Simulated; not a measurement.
Surface energy of the (110) surface of fcc Pd in its 1x1 cell, outermost plane spacing 1.39 Å in the ideal cut, worked from total energies, which count from the potentials' own zero.

Method: PBE (plane waves to 420 eV, PAW).

Set-up: 8 atoms, 9.8 Å thick at the start (thin: gaps and levels are the slab's own); mesh 13x10x1; 0.1 eV smearing; dipole correction on; all atoms relaxed; held to the start's symmetry, so lower structures may exist; no spin, no spin-orbit, no U.

```csv
quantity,value
"slab, Pd8",-55780.6337 eV
"bulk cell, Pd, on the slab's in-plane mesh",-6972.8536 eV
area of one face,10.997 Å²
```

What surface energy follows, as the mean over the slab's two faces?

the slab holds N = 8 bulk cells, so E(slab) − N·E(bulk) = 2.195 eV. Divided by 2A = 21.99 Å² this is 99.8 meV/Å², and with 1 eV/Å² = 16.02 J/m², γ = 1.60 J/m².
